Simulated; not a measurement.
Base system: KBr in the rock salt structure (space group Fm-3m, No. 225; a = 6.608 Å).

Computed with r2SCAN (PAW; 500 eV plane waves; no spin-orbit coupling).

For the base:

The valley order is Γ 5.07 eV; X along ⟨100⟩ 6.36 eV and the volume per atom is 36.07 Å³.

Perturbation: a hydrostatic pressure of 7.5 GPa.

Task: What does the calculation give for the valley order and volume per atom after the change?

Result: The valley order (the lowest conduction-band minima on the path, energy above the VBM, named in the base's zone) becomes X along ⟨100⟩ 5.91 eV; Γ 5.93 eV (base: Γ 5.07 eV; X along ⟨100⟩ 6.36 eV); the volume per atom drops by 8.045 Å³, from 36.07 Å³ to 28.03 Å³.

The levels and masses belong to the bands next to the band gap. Load acts through the strain it causes; cell and atoms are relaxed under it. Stability against distortions was not tested. The rock salt structure was kept throughout; real KBr turns to the CsCl structure well below this pressure, so the compressed cell is hypothetical.
